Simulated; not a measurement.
# Li: uniaxial strain ε_zz = +2.00 %

Start from Li in the bcc (W type) structure (space group Im-3m, No. 229; a = 3.4352 Å; relaxed with 0.1 eV smearing). Axes: x, y, z lie along the cube axes.

It is then changed as follows: the cell is stretched by 2.00 % along z with no lateral relaxation; the atoms relax in the strained cell.

All numbers come from PBE (PAW, no SOC). Settings: 27×27×27 k-points, 0.1 eV Fermi–Dirac smearing.

The volume per atom increases by 0.405 Å³ (20.27 Å³ → 20.67 Å³) and the space group goes from Im-3m (No. 229) to I4/mmm (No. 139). The shortest interatomic distance grows by 0.020 Å to 2.995 Å and the energy goes up by 0.3 meV/atom. The band gap remains zero and the stress (xx, yy, zz, yz, xz, xy; compression positive) comes out as (-0.3, -0.3, -0.3, 0.0, 0.0, 0.0) GPa.

Cost of the whole job for the changed cell (relaxation, final SCF and bands): roughly 15 core-seconds.

Stability against distortions was not tested.
